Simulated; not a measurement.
## A self-consistent single point of La2O3 (P3m1, 5 atoms in the cell) with the unnamed code

Method of the run: PBE (plane waves, PAW; the unnamed code).

Input as run:

Unnamed-code input:
```yaml
crystal:
  lattice:
    - [1.979850, -3.429201, 0.000000]
    - [1.979850, 3.429201, 0.000000]
    - [0.000000, 0.000000, 6.160650]
  atoms:
    - { symbol: La, position_ang: [1.979850, 1.143069, 1.571680] }
    - { symbol: La, position_ang: [1.979850, -1.143069, 4.638969] }
    - { symbol: O, position_ang: [0.000000, 0.000000, 0.000000] }
    - { symbol: O, position_ang: [1.979850, 1.143069, 3.985941] }
    - { symbol: O, position_ang: [1.979850, -1.143069, 2.174709] }
basis:
  ecutwfc: 30.9 Ry
kpoints:
  mp_grid: { grid: [7, 7, 4] }
hamiltonian:
  xc: pbe
  pseudopotentials: { kind: paw }
scf:
  occupations: { method: fermi_dirac, width: 0.0037 Ry }
output:
  forces: true
  eigenvalues: true
  stress: true
```

Log, with long lists cut:

```
WARN the atoms were moved onto the symmetric positions of the space group found under crystal.symmetry.tolerance 1.0e-5 (fractional …
WARN dft: RAYON_NUM_THREADS=1 ignored (pool sized by the plan → 1); use --threads N
Pseudopotentials: kind: paw
Pseudopotential: La, paw, valence charge 11
Pseudopotential: O, paw, valence charge 6
Crystal: 5 atoms, lattice volume = 83.653 Å³
Basis set: ecut = 420.4159175005146 eV, 1677 PW (Γ), exchange–correlation on 54×54×90 points (8 copies of the dense FFT grid, shifted against one another)
Bands: 25, of which v1, the nominal top of the filled ones, is band 20 counted from 1 (19 counted from 0)
Symmetry: 6 space group operations
Space group: P3m1 (ITA 156), of the structure as read, at distance tolerance 4.4e-5 Å
k-points: 28 of 196 (time reversal used)
Initial density: superposition of atomic densities (neutral atoms: chi_scale 0, normalization atom), corrected by the library's trained network
Initial wavefunctions: pseudopotential atomic-orbital guess
Eigensolver: davidson
Functional: x = pbe(κ = 0.804, μ = 0.2195149727645171), c = pbe(β = 0.06672455060314922)
SCF iter   1: F=—  HF=-14212.050864 eV  |F-HF|=—  |Δ(HF+E_count)|=         —  Δρ=2.34e-3  dr2=4.59e-3  ethr=1.77e-3  ⟨swp⟩=5.5  Hψ=3273  notcnv=0
all-band conjugate gradients solve this SCF's bands
preconditioner: auto → Resta (q_TF=auto, 2.413 Å⁻¹)
SCF iter   2: F=—  HF=-14212.051721 eV  |F-HF|=—  |Δ(HF+E_count)|=   8.56e-4  Δρ=1.49e-3  dr2=1.03e-3  ethr=1.15e-5  ⟨swp⟩=2.3  Hψ=1536  notcnv=0  defer=3
SCF iter   3: F=—  HF=-14212.052124 eV  |F-HF|=—  |Δ(HF+E_count)|=   4.03e-4  Δρ=6.87e-4  dr2=3.86e-4  ethr=2.58e-6  ⟨swp⟩=2.0  Hψ=1131  notcnv=0  defer=3
SCF iter   4: F=—  HF=-14212.052334 eV  |F-HF|=—  |Δ(HF+E_count)|=   2.10e-4  Δρ=1.04e-4  dr2=9.15e-6  ethr=9.64e-7  ⟨swp⟩=2.5  Hψ=1115  notcnv=0  defer=3
SCF iter   5: F=—  HF=-14212.052285 eV  |F-HF|=—  |Δ(HF+E_count)|=   4.94e-5  Δρ=7.39e-5  dr2=4.14e-6  ethr=2.29e-8  ⟨swp⟩=2.0  Hψ=1170  notcnv=0  defer=3
SCF iter   6: F=—  HF=-14212.052284 eV  |F-HF|=—  |Δ(HF+E_count)|=   3.33e-7  Δρ=2.52e-5  dr2=4.45e-7  ethr=1.03e-8  ⟨swp⟩=2.0  Hψ=1137  notcnv=0  defer=3
SCF iter   7: F=-14212.052284 eV  HF=-14212.052284 eV  |F-HF|=4.81e-8  |Δ(HF+E_count)|=   1.02e-7  Δρ=6.37e-6  dr2=3.49e-8  ethr=2.50e-10  ⟨swp⟩=13.1  Hψ=3552  notcnv=0
SCF 1 converged in 7 iterations: F = -14212.052284 eV  dr2 = 3.49e-8
SCF converged after 7 iterations
Free energy (F): -14212.052284 eV
Harris-Foulkes:  -14212.052284 eV  (|F-HF|=4.81e-8)
Internal energy: -14212.052284 eV  (E = F + TS)
E sigma→0 (E₀):  -14212.052284 eV
Fermi energy:    11.352688 eV
--- Per-component energies (eV) ---
  E_band       = -19.148860
  E_kinetic    = 911.014591
  E_local      = -1567.433059  (includes V_loc(G=0)·N_el)
  E_nonlocal   = 336.426727
  E_hartree    = 558.742986
  E_xc         = -503.036177
  E_vxc        = -581.393211  (∫ρ·V_xc dr)
  E_paw        = -11307.740653  (= ΣΔE_a)
  E_vpaw       = -235.255868  (= ΣTr[D̂ρ^β])
  E_aug_tail   = 0.007204  (compensation charges beyond the density's cutoff)
  E_ewald      = -2640.033903
  E_smearing   = -0.000000  (= −TS)
  E_closure    = -0.000000  (closes the sum)
  Σ components = -14212.052284   (vs F -14212.052284, Δ=0.00e0)
--- Forces (eV/Å), atoms counted from 1 ---
  atom   1  La    -0.00000000     0.00000000    -0.57385632
  atom   2  La     0.00000000    -0.00000000     0.40561596
  atom   3  O     -0.00000000     0.00000000    -0.03381628
  atom   4  O      0.00000000    -0.00000000    -0.04949636
  atom   5  O      0.00000000     0.00000000     0.25152856
  max |Σ_I F_I| component: 2.44e-5 eV/Å
--- Stress (GPa, compression-positive) ---
       -0.508873       0.000000       0.000000
       -0.000000      -0.508873       0.000000
        0.000000       0.000000       0.588705
  P = ⅓ Tr σ = -0.1430 GPa (-1.430 kbar)
  The stress holds the Pulay correction. Without it, at fixed plane waves, as pw.x and ABINIT print it: P = -0.5622 GPa
--- Band table (eV; the first three rows and the last of 28) ---
  k-point 0: bands = ["-20.4697", "-20.2389", "-7.5011", "-6.3599", "-5.6938", "-3.9478", "-3.9478", "-3.7183", "-3.7183", "-3.6306", "-2.8882", "7.0574", "7.0574", "7.1692", "7.1692", "7.3623", "7.8281", "9.1297", "9.1297", "9.3138", "13.5437", [...]
  k-point 1: bands = ["-20.4412", "-20.2693", "-7.4345", "-6.3647", "-5.8236", "-3.9225", "-3.9225", "-3.7445", "-3.7445", "-3.5051", "-2.9208", "6.8518", "6.8518", "7.0691", "7.3529", "7.3529", "8.1322", "9.0376", "9.1827", "9.1827", "13.7098", [...]
  k-point 2: bands = ["-20.3945", "-20.3179", "-7.3569", "-6.3856", "-5.9389", "-3.8857", "-3.8857", "-3.7822", "-3.7822", "-3.3749", "-2.9676", "6.7474", "6.7474", "6.9099", "7.4327", "7.4327", "8.3298", "8.7464", "9.2401", "9.2401", "13.9550", [...]
  k-point 27: bands = ["-20.2505", "-20.1944", "-7.9547", "-7.8709", "-6.0461", "-4.4760", "-4.0022", "-3.9476", "-3.5419", "-2.4732", "-2.3677", "6.9711", "7.2368", "7.6754", "7.8606", "8.0402", "8.9118", "8.9688", "9.1384", "9.3921", "13.5617", [...]
```

The run converged in 7 iterations.

The starting cell has typed, rounded lattice constants, without a prior relaxation at this level. Its lattice was rescaled by up to half a per cent. One atom was moved a little off its site on purpose. The unnamed code's pressure includes its estimate of the finite-basis (Pulay) stress. Another mesh or the band path of this cell gives a smaller gap, so this value is not converged in the mesh.
